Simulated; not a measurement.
Consider ZnS in the zinc blende structure (space group F-43m, No. 216; a = 5.357 Å).

Levels (PAW): PBEsol (420 eV, no spin-orbit coupling); r2SCAN (500 eV, spin-orbit coupling left out).

Its gap is 2.09 eV with PBEsol and 2.79 eV with r2SCAN.

The change: hydrostatic tension (pressure −2 GPa).

With PBEsol the gap becomes 1.97 eV.

If the r2SCAN correction stayed the same, what would the r2SCAN gap be, and what does the r2SCAN run give?

A rigid correction of +0.70 eV gives 2.67 eV. The r2SCAN run gives 2.66 eV, so the two effects roughly add.

Single points use the geometry relaxed with PBEsol. Load acts through the strain it causes; cell and atoms are relaxed under it. No phonon test of stability was made.
